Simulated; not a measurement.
We look at the formation energy of TiN (rock salt, Fm-3m) from the elements. Reaction: Ti (hcp) + 1/2 N2 (gas) → TiN (rock salt). The sign is products less reactants. The value is per atom of the solid.

TiN (rock salt, Fm-3m), 2 atoms in the cell; metallic (partly filled levels) with PBE; spin state with PBE: run without spin, k-point mesh 14×14×14 on the run's own vectors.
```cif
data_N4Ti4
_chemical_formula_sum 'Ti4 N4'
_space_group_name_H-M_alt 'Fm-3m'
_space_group_IT_number 225
_space_group_name_Hall '-F 4 2 3'
_cell_length_a 4.24677
_cell_length_b 4.24677
_cell_length_c 4.24677
_cell_angle_alpha 90.000
_cell_angle_beta 90.000
_cell_angle_gamma 90.000
loop_
_atom_site_label
_atom_site_type_symbol
_atom_site_symmetry_multiplicity
_atom_site_Wyckoff_symbol
_atom_site_fract_x
_atom_site_fract_y
_atom_site_fract_z
_atom_site_occupancy
Ti1 Ti 4 a 0.00000 0.00000 0.00000 1
N1 N 4 b 0.50000 0.50000 0.50000 1
```
(The calculation used a cell of 2 atoms; values per cell refer to that cell.)

Ti (hcp, P6₃/mmc), 2 atoms in the cell; spin state with PBE: run without spin, k-point mesh 24×24×14 on the run's own vectors. Conventional cell: a = 2.940 Å, b = 2.940 Å, c = 4.654 Å, α = 90.00°, β = 90.00°, γ = 120.00°.

An isolated N2 molecule (singlet) in a box of 11 × 11 × 13 Å.

Plane-wave PAW calculations with the program, its PAW set soft_1, cutoff 420 eV, 500 eV for r2SCAN. The structures are at rest with PBE; other levels are single points on them, but for the rows marked own geometry. Neutral cells; Fermi-Dirac smearing of at most 0.10 eV in the solids, energies taken to zero width. The lattices are those relaxed with PBE, so at other levels the solids can be strained, which adds to the spread. A dispersion term (D3(BJ), or D4 for r2SCAN) was computed beside these levels and is taken off wherever the name lacks it. Nuclei at rest; no vibrational terms.

Problem. What value does PBE give?

Solution. -1.71 eV/atom, for Ti (hcp) + 1/2 N2 (gas) → TiN (rock salt).

Problem. What do the other levels give, and how wide is the spread?

Solution. 
| Level | value (eV/atom) | less PBE |
|---|---|---|
| PBE+D3(BJ) | -1.87 | -0.16 |
| r2SCAN+D4 | -2.03 | -0.32 |
| r2SCAN (own geometry) | -1.95 | -0.24 |

The levels span 0.32 eV/atom, from r2SCAN+D4 (-2.03) to PBE (-1.71).
